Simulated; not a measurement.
A self-consistent single point of NaMoO₂ (R3m, 4 atoms in the cell) with the unnamed code.

Computed with LDA (PW92), default PAW files made with PBE (plane waves; the unnamed code).

The change in words: lattice scaled by 0.98; basis.ecutwfc: 420 eV → 335 eV. Reference geometry:
```
NaMoO2
1.0
    1.60869     0.92878     5.19322
   -1.60869     0.92878     5.19322
    0.00000    -1.85756     5.19322
Na Mo O
1 1 2
Direct
  0.50321   0.50321   0.50321
  0.00000   0.00000   0.00000
  0.26510   0.26510   0.26510
  0.73490   0.73490   0.73490
```
Moments meant for the start (each program seeds them in its own way; μB, in the order of the atoms Na Mo O O): 0.0 2.0 0.0 0.0.

Reference input (self-consistent single point, DFT, LDA (PW92), plane waves, default PAW files made with PBE): basis.ecutwfc = 420 eV; kpoints.mp_grid.grid = 7 7 7; hamiltonian.xc = lda; hamiltonian.pseudopotentials = {kind: paw} (the program's default PAW files); magnetization.spin_polarized = true; scf.occupations.method = fermi_dirac; scf.occupations.width = 0.05 eV. This run's input differs from it in these lines:

Unnamed-code input:
```diff
@@ -2,12 +2,12 @@
   lattice:
-    - [1.60869100, 0.92877800, 5.19322000]
-    - [-1.60869100, 0.92877800, 5.19322000]
-    - [0.00000000, -1.85755700, 5.19322000]
+    - [1.57651700, 0.91020200, 5.08935600]
+    - [-1.57651700, 0.91020200, 5.08935600]
+    - [0.00000000, -1.82040600, 5.08935600]
   atoms:
-    - { symbol: Na, position_ang: [-0.00000000, -0.00000050, 7.83982513] }
+    - { symbol: Na, position_ang: [-0.00000000, -0.00000101, 7.68302923] }
     - { symbol: Mo, position_ang: [0.00000000, 0.00000000, 0.00000000], spin: 2.0 }
-    - { symbol: O, position_ang: [0.00000000, -0.00000027, 4.13015229] }
-    - { symbol: O, position_ang: [-0.00000000, -0.00000073, 11.44950771] }
+    - { symbol: O, position_ang: [0.00000000, -0.00000053, 4.04754956] }
+    - { symbol: O, position_ang: [0.00000000, -0.00000147, 11.22051844] }
 basis:
-  ecutwfc: 420.0
+  ecutwfc: 335.0
 kpoints:
```

Output, abridged:

```
SCF iter   1: F=—  HF=-7423.384949 eV  |F-HF|=—  |Δ(HF+E_count)|=         —  Δρ=8.13e-2 (↑8.13e-2 ↓4.39e-2)  dr2=8.36e0  dr2_m=6.42e-1  M=0.303 μB ∫|m|=0.307 μB  β_m=0.30  ethr=3.10e-3  ⟨swp⟩=5.6  Hψ=8226  notcnv=0
Mixer restart at iter 1: flushing history
all-band conjugate gradients solve this SCF's bands
preconditioner: auto → Kerker (q_TF=auto, 2.628 Å⁻¹)
spin=Collinear: Kerker preconditioning applied to the charge; magnetization (m = ρ↑ − ρ↓) channel mixes plain (no charge-response kernel on spin).
   [... lines left out ...]
SCF iter  16: F=—  HF=-7420.668792 eV  |F-HF|=—  |Δ(HF+E_count)|=   4.87e-8  Δρ=1.42e-6 (↑1.42e-6 ↓1.35e-6)  dr2=4.63e-9  dr2_m=1.53e-11  M=-0.000 μB ∫|m|=0.000 μB  β_m=0.73  ethr=1.40e-11  ⟨swp⟩=3.8  Hψ=5452  notcnv=0
SCF iter  17: F=-7420.668792 eV  HF=-7420.668792 eV  |F-HF|=4.32e-10  |Δ(HF+E_count)|=  5.72e-10  Δρ=5.53e-7 (↑5.53e-7 ↓4.97e-7)  dr2=7.76e-10  dr2_m=4.65e-12  M=-0.000 μB ∫|m|=0.000 μB  ethr=1.32e-11  ⟨swp⟩=1.0  Hψ=5266  notcnv=0
SCF 1 converged in 17 iterations: F = -7420.668792 eV  dr2 = 7.76e-10
Crystal: 4 atoms, lattice volume = 43.818 Å³
Starting moments: Σ|m| = 5 μB on 1 of 4 sites
SCF iter   1: F=—  HF=-7421.609077 eV  |F-HF|=—  |Δ(HF+E_count)|=         —  Δρ=1.57e-1 (↑1.57e-1 ↓1.06e-1)  dr2=1.00e1  dr2_m=5.98e0  M=2.090 μB ∫|m|=2.103 μB  β_m=0.30  ethr=3.10e-3  ⟨swp⟩=5.8  Hψ=8496  notcnv=0
preconditioner: auto → Kerker (q_TF=auto, 2.628 Å⁻¹)
spin=Collinear: Kerker preconditioning applied to the charge; magnetization (m = ρ↑ − ρ↓) channel mixes plain (no charge-response kernel on spin).
   [... lines left out ...]
spin-set hold released at iteration 10 (site moments contracting)
iter 23 did not close the SCF: its close was put off for a magnetic moment that had not settled (scf_convergence_deferred on its scf_iter line)
iter 24 did not close the SCF: its close was put off for a magnetic moment that had not settled (scf_convergence_deferred on its scf_iter line)
iter 25 did not close the SCF: its close was put off for a magnetic moment that had not settled (scf_convergence_deferred on its scf_iter line)
iter 26 did not close the SCF: its close was put off for a magnetic moment that had not settled (scf_convergence_deferred on its scf_iter line)
iter 27 did not close the SCF: its close was put off for a magnetic moment that had not settled (scf_convergence_deferred on its scf_iter line)
WARN: the starting moments were not kept: the SCF closed with an absolute magnetisation of 2.0e-4 μB, where they sum to 2 μB in size (1 site) …
Absolute magnetization: 0.0002 μB (∫|ρ↑−ρ↓|, with the PAW one-centre terms)
Free energy (F): -7420.668792 eV
Fermi energy:    13.298804 eV
   [... lines left out ...]
  atom   4  O     -0.00000000    -0.00000008     1.21081549
--- Stress (GPa, compression-positive) ---
      -13.896718       0.000000       0.000000
        0.000000     -13.896718      -0.000002
        0.000000      -0.000002      10.244502
  P = ⅓ Tr σ = -5.8496 GPa (-58.496 kbar)
  The stress holds the Pulay correction. Without it, at fixed plane waves, as pw.x and ABINIT print it: P = -16.1838 GPa
```

The run converged, with 45 iterations in all over 2 SCF loops. Against the reference run the free energy rises by 45.1 meV/atom, the pressure goes from -15.28 to -5.85 GPa, the largest force goes from 0.441 to 1.211 eV/Å and the size of the net moment goes from 0.06 to 0.00 μB/atom. The full log also holds: “iter 24 did not close the SCF: its close was put off for a magnetic moment that had not settled (scf_convergence_deferred on its scf_iter line)”. The full log also holds: “iter 25 did not close the SCF: its close was put off for a magnetic moment that had not settled (scf_convergence_deferred on its scf_iter line)”.

The starting cell comes from a database of computed structures (which also holds hypothetical and non-ambient phases and stackings), without a prior relaxation at this level. Its lattice was rescaled by up to half a per cent. One atom was moved a little off its site on purpose. For this run, on top of that: lattice scaled by 0.98. The starting moments vanished: the run ended non-magnetic. The program warned that a starting moment was not kept. Forces in this geometry exceed 1 eV/Å. The unnamed code's pressure includes its estimate of the finite-basis (Pulay) stress. Without the estimate this run gives -16.18 GPa. The cutoff lies below the one recommended for these files. The rise in free energy comes from this lower cutoff, not from the compression: the pressure is negative in both cells, so shrinking the cell by itself lowers the energy.
